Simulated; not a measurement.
**Response to strain in SiC**

Take SiC in the wurtzite structure (space group P6_3mc, No. 186; a = 3.076 Å, c = 5.048 Å) as the base. Axes: x lies along a and z along c of the hexagonal cell.

Strains are applied to the cell and any free atomic positions relax; under biaxial strain the out-of-plane vector relaxes too; under stress the whole cell relaxes.

All numbers come from Kohn–Sham DFT with the PBEsol functional, run with PAW and 420 eV plane waves, scalar-relativistic without spin-orbit coupling.

Candidates:
(a) biaxial strain +0.85 %, plane normal [001]
(b) uniaxial stress, 2 GPa compression along x
(c) uniaxial strain ε_yy = −1.68 %

For the base:

- Band gap: 2.12 eV

Question: Order them by band gap, highest first.

Answer: (a) biaxial strain +0.85 %, plane normal [001] (2.23 eV), (b) uniaxial stress, 2 GPa compression along x (2.08 eV), (c) uniaxial strain ε_yy = −1.68 % (1.95 eV)

Beyond what the load breaks, stability against distortions was not tested.
